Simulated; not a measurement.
A computed series for ZrN: response to strain

Base system: ZrN in the rock salt structure (space group Fm-3m, No. 225; relaxed with 0.1 eV smearing).

```
CELL_PARAMETERS angstrom
      0.00000     2.29754     2.29754
      2.29754     0.00000     2.29754
      2.29754     2.29754     0.00000
ATOMIC_POSITIONS crystal
  N  0.00000 0.00000 0.00000
  Zr 0.50000 0.50000 0.50000
```

Cartesian axes are those of the cell as printed.

Strains are applied to the cell and any free atomic positions relax; under biaxial strain the out-of-plane vector relaxes too; under stress the whole cell relaxes.

Computed with PBE (plane waves to 420 eV, PAW, no spin-orbit coupling).

Notes on the quantities. energy relative to the base: free energy F.

```csv
change,energy relative to the base,shortest interatomic distance
base,0 meV/atom,2.298 Å
"biaxial strain +3.33 %, plane normal [001], relaxed out of plane",+44 meV/atom,2.267 Å
isotropic strain +0.53 %,+2.3 meV/atom,2.310 Å
uniaxial strain ε_yy = −0.88 %,+1.6 meV/atom,2.277 Å
uniaxial strain ε_zz = −2.21 %,+11 meV/atom,2.247 Å
uniaxial strain ε_zz = −0.78 %,+1.3 meV/atom,2.280 Å
tensor shear ε_xz = −0.15 %,0.0 meV/atom,2.298 Å
tensor shear ε_yz = +1.47 %,___,2.298 Å
tensor shear ε_xy = −3.91 %,+28 meV/atom,2.298 Å
"uniaxial stress, 8 GPa compression along x",+4.4 meV/atom,2.263 Å
```

Problem. Complete the table.

Solution. 
- tensor shear ε_yz = +1.47 %, energy relative to the base: +4.0 meV/atom

Stability under load was not tested beyond the relaxation. All final runs are without spin polarisation. An odd electron count without spin: ZrN.

The program is a first-principles code.
